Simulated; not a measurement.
For Ru (Fm-3m, No. 225, 1 atoms in the cell; start COD 1534914; another form than the element's usual one), PBE-D3(BJ) (plane waves, PAW) gives:

* **lattice parameter a**: 3.780 Å
* **cohesive energy**: 7.26 eV/atom

Q: What does r²SCAN+rVV10 (PAW) give for the same quantities?

A: 
- lattice constant a: 3.777 Å (decreases by 0.1 %)
- cohesive energy: 6.56 eV/atom (shrinks by 0.70 eV/atom)

Changes are worked out from the printed values.

Unless a cell is named, each level is at its own relaxed cell (PBE-D3(BJ) 13.51, r²SCAN+rVV10 13.47 Å³/atom).

Caveats: the relaxation could not lower the start's symmetry, so the cell can be a saddle point above a distorted one (PBE-D3(BJ), r²SCAN+rVV10). The program's density-functional and Hartree–Fock values are scalar-relativistic unless marked +SOC, with PAW data made under PBE.
